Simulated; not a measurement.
## YN, response to strain

The parent structure is YN in the rock salt structure (space group Fm-3m, No. 225).

```xyz
2
Lattice="0.0000 2.4099 2.4099 2.4099 0.0000 2.4099 2.4099 2.4099 0.0000" Properties=species:S:1:pos:R:3 pbc="T T T"
Y      0.0000     0.0000     0.0000
N      2.4099     2.4099     2.4099
```

Cartesian axes are those of the cell as printed.

Strains are applied to the cell and any free atomic positions relax; under biaxial strain the out-of-plane vector relaxes too.

Computed with LDA (plane waves to 420 eV, PAW, no SOC).

Candidates:
(a) biaxial strain +1.00 %, plane normal [001], relaxed out of plane
(b) biaxial strain +2.50 %, plane normal [001], relaxed out of plane
(c) biaxial strain −3.00 %, plane normal [001], relaxed out of plane
(d) biaxial strain +2.00 %, plane normal [001], relaxed out of plane
(e) biaxial strain −0.50 %, plane normal [001], relaxed out of plane

Notes on the quantities. energy relative to the base: free energy F.

**Question.** Order them by energy relative to the base, highest first.

**Answer.** (c) biaxial strain −3.00 %, plane normal [001], relaxed out of plane (+37 meV/atom), (b) biaxial strain +2.50 %, plane normal [001], relaxed out of plane (+21 meV/atom), (d) biaxial strain +2.00 %, plane normal [001], relaxed out of plane (+14 meV/atom), (a) biaxial strain +1.00 %, plane normal [001], relaxed out of plane (+3.5 meV/atom), (e) biaxial strain −0.50 %, plane normal [001], relaxed out of plane (+1.0 meV/atom)

A case with no gap was solved on a k-mesh chosen for an insulator, which is coarse for it. Stability against distortions was not tested. The final runs are not spin-polarised.

The program is a first-principles code.
